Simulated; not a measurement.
```xyz
24
Lattice="2.9728 0.0000 0.0000 0.0000 2.9728 0.0000 0.0000 0.0000 24.7982" Properties=species:S:1:pos:R:3 pbc="T T T"
Al     0.0000     0.0000    -0.0018
N      1.4864     1.4864     0.0072
Al     1.4864     1.4864     1.9941
N      0.0000     0.0000     1.9925
Al     0.0000     0.0000     3.9807
N      1.4864     1.4864     3.9813
Al     1.4864     1.4864     5.9688
N      0.0000     0.0000     5.9681
Al     0.0000     0.0000     7.9554
N      1.4864     1.4864     7.9570
Al     1.4864     1.4864     9.9513
N      0.0000     0.0000     9.9423
Ti     0.0000     0.0000    12.1267
N      1.4864     1.4864    11.9841
Ti     1.4864     1.4864    14.1855
N      0.0000     0.0000    14.1872
Ti     0.0000     0.0000    16.2680
N      1.4864     1.4864    16.3269
Ti     1.4864     1.4864    18.4797
N      0.0000     0.0000    18.4207
Ti     0.0000     0.0000    20.5622
N      1.4864     1.4864    20.5604
Ti     1.4864     1.4864    22.6209
N      0.0000     0.0000    22.7636
```

All values below come from PBE (plane waves to 420 eV, PAW). No spin–orbit coupling; the runs are not spin-polarised. Its k-point mesh 12×12×2, Fermi–Dirac width 0.05 eV.

Problem. This cell holds two materials in layers. Name them, and give its main results.

Solution. A (001) superlattice of 6 layers of AlN and 6 of TiN (both in the rock salt type), in-plane lattice that of TiN strained by -1 %; the cell holds Al6N12Ti6 (AlN held in this type, which need not be the stable form).
The strain of bulk AlN held on this lattice, in plane and along the normal comes out as +3.28 %, then -2.35 %. The strain of bulk TiN held on this lattice, in plane and along the normal is -1.01 %, then +0.44 % and the band offsets is not given, since the middle of a layer isn't like its bulk (the averaged potential bends, or planes rumple or pair).
